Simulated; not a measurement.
A structure of ZrSe2 on GaSe (ZrSe2 octahedral (1T); the planes next to the gap being Se below and Se above; layers strained to one cell) off equilibrium:

```yaml
crystal:
  lattice:
    - [3.77091, 0.00000, 0.00000]
    - [-1.88546, 3.26571, 0.00000]
    - [0.00000, 0.00000, 29.06000]
  atoms:
    - { symbol: Se, position: [0.66667, 0.33333, 0.30970] }
    - { symbol: Ga, position: [0.33333, 0.66667, 0.34997] }
    - { symbol: Ga, position: [0.33333, 0.66667, 0.43462] }
    - { symbol: Se, position: [0.66667, 0.33333, 0.47488] }
    - { symbol: Se, position: [0.00000, 0.00000, 0.58156] }
    - { symbol: Zr, position: [0.66667, 0.33333, 0.63593] }
    - { symbol: Se, position: [0.33333, 0.66667, 0.69030] }
```

Computed with PBE (plane waves to 420 eV, PAW). Spin–orbit coupling is left out. Its k-point mesh 9×9×1, Fermi–Dirac width 0.01 eV. A dipole correction is on.

Question: What forces act on the atoms (eV/Å, in the order given)?

Answer: 
```
atom     Fx     Fy      Fz
----  -----  -----  ------
Se1   0.000  0.000  -0.171
Ga2   0.000  0.000   0.115
Ga3   0.000  0.000  -0.153
Se4   0.000  0.000   0.037
Se5   0.000  0.000  -0.034
Zr6   0.000  0.000   0.057
Se7   0.000  0.000   0.149
```
